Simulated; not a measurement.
Defect migration in zinc-blende AlSb: interstitial Sb, charge state -1. All values below come from PBE, PAW (plane waves to 420 eV).

Cell of 64 host sites held at the relaxed PBE lattice; one k-point at (0.250, 0.250, 0.250); Fermi-Dirac width 0.01 eV, spin-restricted; finite-size errors left in. Energies are static. Spin-orbit coupling is left out. The charge state is imposed; whether it is stable for some Fermi level was not computed. Sites that were not tried may lie lower.

Barriers: single points on a 2×2×2 k-point mesh shifted by half a step at the bands' geometries (they differ from the bands' own by up to 0.25 eV, and are uncertain by about as much).

Relaxed starting cell (atoms counted from 1):

```yaml
crystal:
  lattice:
    - [12.44979, 0.00000, 0.00000]
    - [0.00000, 12.44979, 0.00000]
    - [0.00000, 0.00000, 12.44979]
  atoms:
    - { symbol: Al, position: [0.99947, 0.99938, 0.00197] }
    - { symbol: Al, position: [0.98339, 0.98330, 0.52213] }
    - { symbol: Al, position: [0.00157, 0.50590, 0.99636] }
    - { symbol: Al, position: [0.00020, 0.49935, 0.50016] }
    - { symbol: Al, position: [0.50589, 0.00157, 0.99645] }
    - { symbol: Al, position: [0.49941, 0.00013, 0.50015] }
    - { symbol: Al, position: [0.50052, 0.50044, 0.00182] }
    - { symbol: Al, position: [0.50884, 0.50878, 0.50474] }
    - { symbol: Sb, position: [0.04239, 0.04208, 0.33428] }
    - { symbol: Sb, position: [0.12553, 0.12546, 0.87869] }
    - { symbol: Sb, position: [0.12484, 0.62469, 0.37529] }
    - { symbol: Sb, position: [0.12616, 0.62538, 0.87145] }
    - { symbol: Sb, position: [0.62476, 0.12477, 0.37529] }
    - { symbol: Sb, position: [0.62545, 0.12609, 0.87152] }
    - { symbol: Sb, position: [0.62548, 0.62542, 0.37001] }
    - { symbol: Sb, position: [0.62535, 0.62528, 0.87663] }
    - { symbol: Al, position: [0.00154, 0.24790, 0.24946] }
    - { symbol: Al, position: [0.00001, 0.24971, 0.75474] }
    - { symbol: Al, position: [0.99971, 0.75306, 0.25300] }
    - { symbol: Al, position: [0.99861, 0.74861, 0.75272] }
    - { symbol: Al, position: [0.49788, 0.25075, 0.25144] }
    - { symbol: Al, position: [0.49978, 0.25106, 0.75047] }
    - { symbol: Al, position: [0.49768, 0.75261, 0.24931] }
    - { symbol: Al, position: [0.49955, 0.75050, 0.75249] }
    - { symbol: Sb, position: [0.12137, 0.38027, 0.11999] }
    - { symbol: Sb, position: [0.12278, 0.37582, 0.62946] }
    - { symbol: Sb, position: [0.12777, 0.87147, 0.12123] }
    - { symbol: Sb, position: [0.12619, 0.87087, 0.63253] }
    - { symbol: Sb, position: [0.62476, 0.37378, 0.12511] }
    - { symbol: Sb, position: [0.62668, 0.37519, 0.62634] }
    - { symbol: Sb, position: [0.62595, 0.87687, 0.12623] }
    - { symbol: Sb, position: [0.62289, 0.87444, 0.62657] }
    - { symbol: Al, position: [0.24774, 0.00135, 0.24954] }
    - { symbol: Al, position: [0.24978, 0.99994, 0.75474] }
    - { symbol: Al, position: [0.25081, 0.49782, 0.25143] }
    - { symbol: Al, position: [0.25114, 0.49968, 0.75047] }
    - { symbol: Al, position: [0.75312, 0.99962, 0.25304] }
    - { symbol: Al, position: [0.74864, 0.99855, 0.75272] }
    - { symbol: Al, position: [0.75265, 0.49759, 0.24932] }
    - { symbol: Al, position: [0.75056, 0.49946, 0.75249] }
    - { symbol: Sb, position: [0.38020, 0.12128, 0.12016] }
    - { symbol: Sb, position: [0.37588, 0.12272, 0.62943] }
    - { symbol: Sb, position: [0.37387, 0.62470, 0.12511] }
    - { symbol: Sb, position: [0.37526, 0.62661, 0.62635] }
    - { symbol: Sb, position: [0.87166, 0.12768, 0.12138] }
    - { symbol: Sb, position: [0.87094, 0.12612, 0.63252] }
    - { symbol: Sb, position: [0.87691, 0.62587, 0.12624] }
    - { symbol: Sb, position: [0.87451, 0.62282, 0.62660] }
    - { symbol: Al, position: [0.25154, 0.25147, 0.00297] }
    - { symbol: Al, position: [0.26487, 0.26484, 0.51436] }
    - { symbol: Al, position: [0.25110, 0.74781, 0.99653] }
    - { symbol: Al, position: [0.24860, 0.75018, 0.50055] }
    - { symbol: Al, position: [0.74794, 0.25098, 0.99663] }
    - { symbol: Al, position: [0.75025, 0.24853, 0.50055] }
    - { symbol: Al, position: [0.74975, 0.74968, 0.00329] }
    - { symbol: Al, position: [0.74186, 0.74177, 0.50564] }
    - { symbol: Sb, position: [0.38800, 0.38792, 0.38217] }
    - { symbol: Sb, position: [0.37553, 0.37544, 0.87626] }
    - { symbol: Sb, position: [0.37215, 0.87674, 0.37620] }
    - { symbol: Sb, position: [0.37694, 0.87520, 0.87672] }
    - { symbol: Sb, position: [0.87680, 0.37208, 0.37621] }
    - { symbol: Sb, position: [0.87524, 0.37684, 0.87673] }
    - { symbol: Sb, position: [0.86275, 0.86268, 0.38275] }
    - { symbol: Sb, position: [0.87412, 0.87407, 0.87723] }
    - { symbol: Sb, position: [0.20478, 0.20499, 0.32409] }
```
Cell charge -1.

End state 1 differs by these moves (Å; atoms that move under 0.08 Å are left out):

```
atom  element     Δx     Δy     Δz
----  -------  -----  -----  -----
2          Al  -0.04  -0.01  -0.07
8          Al  -0.05  -0.06  -0.03
9          Sb   1.56   0.01   1.55
15         Sb   0.03  -0.01   0.07
17         Al  -0.27   0.21  -0.19
20         Al  -0.02  -0.07   0.09
22         Al   0.06  -0.01   0.06
23         Al   0.09  -0.06   0.03
25         Sb   0.01   0.08  -0.06
26         Sb   0.02  -0.05  -0.07
27         Sb  -0.04   0.07   0.10
28         Sb  -0.05  -0.09   0.07
37         Al  -0.08   0.01  -0.02
42         Sb   0.07   0.10   0.01
50         Al  -0.19  -0.23  -0.20
51         Al   0.00   0.06   0.09
56         Al   0.08   0.09  -0.04
57         Sb  -0.08  -0.11  -0.01
59         Sb   0.10  -0.05  -0.04
61         Sb  -0.09   0.07   0.02
63         Sb   0.07   0.10  -0.11
65         Sb  -0.46   0.03  -0.37
```

Question: Give the forward and backward barriers to end state 1 at the level PBE, PAW.

Answer: forward 0.53 eV, backward 0.55 eV; at the saddle point atom 9 has neighbours Al at 2.57, Al at 2.78, Al at 2.91; Sb at 2.79 Å. The saddle point's order was not checked.
